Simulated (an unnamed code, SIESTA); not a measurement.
An unnamed-code input for a self-consistent single point of Rb2O2 (Immm, 4 atoms in the cell) (DFT, PBEsol with spin-orbit coupling, plane waves, default PAW files made with PBE):

Unnamed-code input:
```yaml
# Rb2O2
crystal:
  lattice:
    - [-2.093400, 2.988390, 3.538305]
    - [2.093400, -2.988390, 3.538305]
    - [2.093400, 2.988390, -3.538305]
  atoms:
    - { symbol: Rb, position_ang: [-0.000000, 0.000000, 1.813452] }
    - { symbol: Rb, position_ang: [0.000000, -0.000000, 5.263158] }
    - { symbol: O, position_ang: [-0.000000, 3.746724, 0.000000] }
    - { symbol: O, position_ang: [-0.000000, 2.230056, -0.000000] }
basis:
  ecutwfc: 420.0
kpoints:
  mp_grid: { grid: [5, 5, 5] }
hamiltonian:
  xc: pbesol
  pseudopotentials: { kind: paw }
magnetization:
  noncollinear: true
  spin_orbit: true
scf:
  occupations: { method: fixed }
output:
  forces: true
  eigenvalues: true
  stress: true
```

Task: Give the SIESTA input for the same structure, mesh, smearing and functional.

Result: This is the input that was run; spellings and numerical settings could be chosen otherwise.

```
# files in the folder: Rb.psml O.psml (PseudoDojo PBEsol fully relativistic)
SystemName  Rb2O2
SystemLabel rb2o2

NumberOfAtoms                4
NumberOfSpecies              2
%block ChemicalSpeciesLabel
  1 37 Rb
  2 8 O
%endblock ChemicalSpeciesLabel
LatticeConstant              1.0 Ang
%block LatticeVectors
    -2.093400000    2.988390000    3.538305000
     2.093400000   -2.988390000    3.538305000
     2.093400000    2.988390000   -3.538305000
%endblock LatticeVectors
AtomicCoordinatesFormat      Fractional
%block AtomicCoordinatesAndAtomicSpecies
     0.256260000    0.256260000    0.000000000  1
     0.743740000    0.743740000    0.000000000  1
     0.626880000    0.000000000    0.626880000  2
     0.373120000    0.000000000    0.373120000  2
%endblock AtomicCoordinatesAndAtomicSpecies

XC.functional                GGA
XC.authors                   PBEsol
PAO.BasisSize                TZP
PAO.EnergyShift              0.005 Ry
MeshCutoff                   350 Ry
%block kgrid.MonkhorstPack
    5   0   0  0.0
    0   5   0  0.0
    0   0   5  0.0
%endblock kgrid.MonkhorstPack
OccupationFunction           FD
ElectronicTemperature        10 K
Spin                         spin-orbit
%block DM.InitSpin
  1 0.00 0.00 0.00
  2 0.00 0.00 0.00
  3 0.00 0.00 0.00
  4 0.00 0.00 0.00
%endblock DM.InitSpin

MaxSCFIterations             150
SCF.Mixer.Method             Broyden
SCF.Mixer.Weight             0.1
SCF.Mixer.History            8
SCF.DM.Tolerance             1.0E-04
Diag.ParallelOverK           true
WriteForces                  true
Charge.Mulliken              end
```

Basis settings and potentials, where a program has them, do not carry over. This input uses DFT, GGA PBEsol with spin-orbit coupling, numerical atomic orbitals TZP, PseudoDojo PBEsol fully relativistic norm-conserving potentials (rewritten from UPF to PSML).

The starting cell comes from a database of computed structures (which also holds hypothetical and non-ambient phases and stackings), without a prior relaxation at this level.
